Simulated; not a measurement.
Starting structure for Co on monolayer 1H MoS2, one in a 3x3 cell, started at the site 'bridge S-S (span 3.2 Å)'.

Host crystal: monolayer 1H MoS2, with a band gap (PBE, scalar-relativistic without spin-orbit coupling).

```
CELL_PARAMETERS angstrom
      9.55396     0.00000     0.00000
     -4.77698     8.27397     0.00000
      0.00000     0.00000    22.50000
ATOMIC_POSITIONS crystal
  Mo 0.11111 0.22222 0.50000
  Mo 0.11111 0.55556 0.50000
  Mo 0.11111 0.88889 0.50000
  Mo 0.44444 0.22222 0.50000
  Mo 0.44444 0.55556 0.50000
  Mo 0.44444 0.88889 0.50000
  Mo 0.77778 0.22222 0.50000
  Mo 0.77778 0.55556 0.50000
  Mo 0.77778 0.88889 0.50000
  S  0.22222 0.11111 0.56945
  S  0.22222 0.44444 0.56945
  S  0.22222 0.77778 0.56945
  S  0.55556 0.11111 0.56945
  S  0.55556 0.44444 0.56945
  S  0.55556 0.77778 0.56945
  S  0.88889 0.11111 0.56945
  S  0.88889 0.44444 0.56945
  S  0.88889 0.77778 0.56945
  S  0.22222 0.11111 0.43055
  S  0.22222 0.44444 0.43055
  S  0.22222 0.77778 0.43055
  S  0.55556 0.11111 0.43055
  S  0.55556 0.44444 0.43055
  S  0.55556 0.77778 0.43055
  S  0.88889 0.11111 0.43055
  S  0.88889 0.44444 0.43055
  S  0.88889 0.77778 0.43055
  Co 0.05556 0.27778 0.64768
```

Calculation: PBE (plane waves to 420 eV, PAW).

Set-up: 28 atoms; mesh 2x2x1; 0.01 eV smearing; dipole correction on; 1 atoms held, the rest relaxed; no symmetry held; spin-polarised, no spin-orbit, no U, no dispersion correction. Held atoms (counted from 1): 5.

Task: Which atoms move most when this structure relaxes, how far, and what energy is gained?

Result: the energy falls by 1.45 eV. The run ends with a moment of 1.0 μB a cell. At the end it is bonded to Mo + 3 S. In PBE it is, or lies within 0.03 eV of, the lowest of the starts that converged. Moves over a fifth of the largest (Å, atoms counted from 1):

| atom | Δx | Δy | Δz |
|---|---|---|---|
| Co28 | 0.73 | -0.43 | -0.76 |

Path of the relaxation:

| step | E − E_final (eV) | largest force component (eV/Å) |
|---|---|---|
| 1 | 1.449 | 0.604 |
| 2 | 1.396 | 0.543 |
| 4 | 0.984 | 1.926 |
| 5 | 0.650 | 0.808 |
| 7 | 0.069 | 0.522 |
| 8 | 0.017 | 0.493 |
| 10 | 0.001 | 0.051 |
| 11 | 0.000 | 0.019 |
